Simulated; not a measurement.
The parent structure is LiCl in the rock salt structure (space group Fm-3m, No. 225; a = 5.150 Å). Axes: x, y, z lie along the cube axes.

The values are results of plane-wave PAW DFT at the PBE level (unnamed code 420 eV), scalar-relativistic without spin-orbit coupling, not measurements.

Strains are applied to the cell and any free atomic positions relax; under biaxial strain the out-of-plane vector relaxes too.

One change was made to it. Results:

```tsv
quantity	base	after
band gap	6.26 eV	6.31 eV
volume per atom	17.08 Å³	16.79 Å³
```

Task: Which change produced these results?
A) biaxial strain −2.00 %, plane normal [001], relaxed out of plane
B) biaxial strain −1.50 %, plane normal [001], relaxed out of plane
C) biaxial strain −0.50 %, plane normal [001], relaxed out of plane
D) biaxial strain +0.50 %, plane normal [001], relaxed out of plane

Result: B, biaxial strain −1.50 %, plane normal [001], relaxed out of plane. For comparison, the volume per atom in the other runs: biaxial strain −2.00 %, plane normal [001], relaxed out of plane gives 16.70 Å³; biaxial strain +0.50 %, plane normal [001], relaxed out of plane gives 17.18 Å³; biaxial strain −0.50 %, plane normal [001], relaxed out of plane gives 16.98 Å³.

No phonon test of stability was made.
